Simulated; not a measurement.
The structure below was relaxed with PBEsol (plane waves to 420 eV, PAW, no spin-orbit coupling).

```yaml
crystal:
  lattice:
    - [-1.52549, 2.73740, 5.45840]
    - [1.52549, -2.73740, 5.45840]
    - [1.52549, 2.73740, -5.45840]
  atoms:
    - { symbol: C, position: [0.35497, 0.35497, 0.00000] }
    - { symbol: Sn, position: [0.00000, 0.00000, 0.00000] }
    - { symbol: C, position: [0.64503, 0.64503, 0.00000] }
    - { symbol: Ta, position: [0.77304, 0.27304, 0.50000] }
    - { symbol: Ta, position: [0.50000, 0.00000, 0.50000] }
    - { symbol: Ta, position: [0.22696, 0.72696, 0.50000] }
```

### Question
Find the space group and the Wyckoff positions.

### Answer
Space group Immm (No. 71); a = 3.051 Å, b = 5.475 Å, c = 10.917 Å, α = β = γ = 90.00°

```csv
atom,site,symmetry,x,y,z
C,4i,mm2,0.0000,0.0000,0.3550
Sn,2a,mmm,0.0000,0.0000,0.0000
Ta,4j,mm2,0.5000,0.0000,0.2270
Ta,2d,mmm,0.0000,0.5000,0.0000
```

### Question
Describe the coordination.

### Answer
The crystal has 12 atoms in its conventional cell. Lattice parameters: a = 3.0510 Å, b = 5.4748 Å, c = 10.9168 Å, α = β = γ = 90.00°. C is coordinated by 2 Ta at 2.069 Å and 2 Ta at 2.199 Å and 2 Ta at 2.880 Å. Sn is surrounded by 2 Ta at 2.737 Å and 4 Ta at 2.910 Å and 8 Ta at 4.047–4.099 Å and 2 Sn at 3.051 Å. Ta1 is coordinated by 2 C at 2.069 Å and 2 C at 2.880 Å and 2 Sn at 2.910 Å and 2 Sn at 4.047 Å and 7 Ta at 2.981–3.174 Å. Ta2 sees 4 C at 2.199 Å and 2 Sn at 2.737 Å and 4 Sn at 4.099 Å and 4 Ta at 2.981–3.051 Å. (Neighbours: up to the widest gap in distance over summed covalent radii, below 1.35, at either atom; Ta-Ta contacts beyond 3.174 Å are left out, though the longer Sn-Ta ones are listed.)

These are small ordered cells, not random alloys; other orderings at the same x differ. Whether these cells are dynamically stable was not tested. All final runs are without spin polarisation. An odd electron count without spin: Ta3SnC2. The cell was made from TaC by this change: x(Sn) = 0.333, 6 atoms, Immm. Under x(Sn) = 0.333, 6 atoms, Immm the cell changed shape so far that it is another structure.

The program is a quantum-chemistry and plane-wave code.
